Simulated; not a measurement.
Structures of equal composition on the (100) surface of rock-salt TaC: Zr on all Ta sites of the second plane; Zr on all Ta sites of the top plane. The slabs share one bottom face, and each structure is named by its start. These are constructed structures in small cells; real faces may alloy, dewet or reconstruct in larger ones, and not all known structures of the face are among them. Slabs of six atomic planes, Fermi-Dirac smearing of 0.1 eV. Bottom of the slabs: a bare face, its two planes held. Relaxed from the named starts with such symmetry as they have, on meshes of like density; energies extrapolated to zero smearing; no spin-orbit coupling, no U. Spin-polarised runs, if any, are marked in brackets, and their order is one that fits the cell; the others ran without spin.

Host crystal: rock-salt TaC, a metal or without a clear band gap (PBE).

These are PBE (plane waves to 420 eV, PAW) values and carry that method's errors.

Question: Put the candidates in order of energy per 1x1 cell, lowest first, for PBE.

Answer: Zr on all Ta sites of the second plane (0.000 eV), Zr on all Ta sites of the top plane (0.049 eV)
